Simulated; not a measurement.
Step 2 of the relaxation of O vacancy (broken-bond start) in monoclinic HfO2, charge 0: positions (Å) and forces (eV/Å). Calculation: PBE, PAW (plane waves to 420 eV). 2×2×2 shifted k-points, no spin polarisation. The relaxation began from the geometry relaxed at the charge before, with small random moves. Other starts of this defect can end lower.

```
95
Lattice="10.3230 0.0000 0.0034 0.0000 10.4240 0.0000 -1.8001 0.0000 10.5525" Properties=species:S:1:pos:R:3:forces:R:3 pbc="T T T"
Hf     1.2423     0.2195     1.1205    0.0862   -0.2014   -0.3161
Hf     0.7783     2.3586     3.7572   -0.0648    0.3163   -0.0210
Hf     3.4661     2.8249     1.5410    0.0336    0.1898    0.2195
Hf     3.0422     5.0004     4.1838   -0.0999   -0.1698   -0.1219
O      0.0016     1.6649     1.8793    0.1242   -0.0100    0.2729
O      1.4471     3.8934     5.1470   -0.1451    0.0376    0.2538
O      1.8383     3.9099     2.5552    0.4155    0.3817   -0.5357
O      2.3880     1.2656     2.7725   -0.2647   -0.0486   -0.1890
O      2.8326     1.3358     0.1160   -0.1387    0.0596    0.0842
O      4.2326     3.5004     3.4355   -0.0155    0.0887    0.0118
O      4.6803     4.3126     0.8039    0.0005    0.1049   -0.0609
Hf     0.3187     0.2470     6.3211    0.1409   -0.1012    0.4940
Hf    -0.1069     2.3810     9.0123    0.1210    0.0875   -0.1208
Hf     2.5740     2.8581     6.8282    0.0295   -0.0787   -0.1639
Hf     2.1289     4.9974     9.4631   -0.0056    0.0358    0.0069
O     -1.3140     0.9117     9.7574   -0.0173    0.0229    0.0771
O     -0.8684     1.7306     7.0889    0.1805   -0.1417   -0.0863
O      0.5402     3.8706    10.4260   -0.0435   -0.0176    0.1653
O      0.9916     3.9589     7.7993   -0.0256    0.0006   -0.0664
O      1.4899     1.2871     8.0115   -0.0946    0.0678    0.1285
O      1.8796     1.3958     5.3559   -0.3123   -0.3441    0.1611
O      3.3384     3.5223     8.7161    0.0137   -0.0392   -0.0573
O      3.7905     4.3340     6.0765    0.0125    0.0158    0.0396
Hf     1.2346     5.4295     1.1070   -0.0323    0.1878    0.1218
Hf     0.7984     7.5986     3.7375    0.1090   -0.0195   -0.0516
Hf     3.4929     8.0470     1.5226   -0.1689    0.0228    0.0167
Hf     3.0008    10.1906     4.1840    0.2092    0.0226   -0.1619
O     -0.4167     6.1269     4.4686   -0.0100   -0.1196    0.0860
O      0.0335     6.9269     1.8613   -0.0835   -0.0928   -0.1834
O      1.4348     9.0930     5.1656   -0.0056    0.0202   -0.2307
O      1.8945     9.1526     2.5004   -0.0214    0.0565    0.1090
O      2.3715     6.4911     2.7639    0.0710   -0.3090   -0.0461
O      2.8169     6.5608     0.1239    0.1164   -0.0539   -0.0162
O      4.2082     8.7031     3.4348    0.1563    0.1191    0.0801
O      4.6780     9.5443     0.7758    0.1002   -0.0567    0.1666
Hf     0.3444     5.4398     6.3667    0.0823    0.1699    0.0750
Hf    -0.1035     7.6128     8.9988   -0.0539   -0.0506    0.1249
Hf     2.5846     8.0458     6.8302   -0.1807    0.1140   -0.1220
Hf     2.1243    10.2201     9.4304    0.0140   -0.0642    0.0501
O     -1.3075     6.1210     9.7634   -0.1070   -0.0528   -0.0429
O     -0.8593     6.9411     7.1049    0.0006    0.0382    0.0002
O      0.5406     9.0980    10.4303    0.0387   -0.0455   -0.2149
O      0.9769     9.1830     7.7571    0.2031   -0.2683    0.3783
O      1.4802     6.4724     8.0356   -0.0480    0.1719   -0.0012
O      1.9385     6.5793     5.3989   -0.1207   -0.1634   -0.0142
O      3.3467     8.7276     8.7158   -0.1765    0.0102   -0.0294
O      3.7591     9.5502     6.0835    0.1328   -0.0267   -0.0170
Hf     6.3979     0.2378     1.0955   -0.2021   -0.1069   -0.1704
Hf     5.9533     2.3662     3.7438   -0.3694    0.3180   -0.0525
Hf     8.6435     2.8137     1.5613   -0.2512    0.3707   -0.2586
Hf     8.1928     5.0012     4.1831   -0.1721    0.0574   -0.1519
O      4.7029     0.9059     4.4893    0.3384    0.0790   -0.0511
O      5.1813     1.7243     1.8357    0.2570   -0.1982    0.0723
O      6.6058     3.8767     5.1512    0.0190   -0.0242   -0.0313
O      7.0712     3.9445     2.5081   -0.1529    0.0062    0.0677
O      7.5271     1.2620     2.7546    0.1241    0.0123    0.2089
O      7.9836     1.3426     0.1201    0.0870    0.0835    0.0503
O      9.3602     3.4694     3.4801    0.3643   -0.3241    0.1042
O      9.8466     4.3083     0.8178    0.0117   -0.0528   -0.0512
Hf     5.4883     0.2358     6.3756   -0.0626    0.0201   -0.0171
Hf     5.0556     2.3968     9.0097   -0.0649   -0.0094    0.0235
Hf     7.7535     2.8397     6.7990   -0.2396    0.1137    0.1270
Hf     7.3040     4.9873     9.4524   -0.0535    0.1055    0.1205
O      3.8460     0.9076     9.7486    0.0210    0.0598   -0.0244
O      4.2803     1.7174     7.1128    0.0378    0.0694    0.0647
O      5.7119     3.8834    10.4302    0.0048   -0.1084   -0.0447
O      6.1511     3.9670     7.7973    0.1595   -0.1464   -0.0662
O      6.6287     1.2810     8.0237    0.0765    0.0118    0.1209
O      7.0724     1.3489     5.4106    0.0588   -0.0423   -0.2986
O      8.5108     3.5088     8.7100   -0.1204   -0.0233   -0.0125
O      8.9275     4.3690     6.0996    0.0222   -0.1207   -0.0753
Hf     6.4033     5.4395     1.0926    0.0870   -0.1283    0.1011
Hf     5.9496     7.6122     3.7294   -0.0099   -0.0963    0.0165
Hf     8.6395     8.0605     1.5408    0.0700   -0.2252   -0.1257
Hf     8.2181    10.2126     4.1749   -0.2108    0.0203   -0.0053
O      4.7480     6.1228     4.4744    0.1116    0.0040    0.0794
O      5.1932     6.9206     1.8408    0.0289    0.0804   -0.0375
O      6.6259     9.1098     5.1359   -0.1563   -0.1528    0.1014
O      7.0471     9.1708     2.5079    0.0758   -0.1400   -0.0803
O      7.5321     6.4780     2.7522    0.0170    0.1137    0.1163
O      7.9942     6.5576     0.1307   -0.0043    0.0980   -0.0876
O      9.4278     8.7630     3.4145   -0.1792    0.1659    0.1024
O      9.8636     9.5080     0.7667    0.0142    0.1140    0.0972
Hf     5.5169     5.4501     6.3794   -0.1660   -0.0246   -0.0718
Hf     5.0604     7.6085     9.0173   -0.0051   -0.0945    0.0052
Hf     7.7428     8.0587     6.8118   -0.0210   -0.1116   -0.0219
Hf     7.3009    10.2171     9.4485   -0.0970   -0.0883   -0.0259
O      3.8498     6.1215     9.7522   -0.0451   -0.0377    0.0595
O      4.3005     6.9331     7.1160    0.1229   -0.0010    0.0467
O      5.7088     9.1011    10.4259    0.0254   -0.0489    0.0247
O      6.1544     9.1736     7.7925    0.0530   -0.0578   -0.0835
O      6.6464     6.4842     8.0388    0.0273    0.1133   -0.0237
O      7.0932     6.5604     5.3898   -0.0381    0.1421    0.0767
O      8.5121     8.7402     8.6908   -0.1059    0.0057   -0.0197
O      8.9318     9.5527     6.0512    0.3523    0.3319   -0.1521
```

The cell's energy here lies 0.18 eV above the relaxed end, reached after 5 steps.
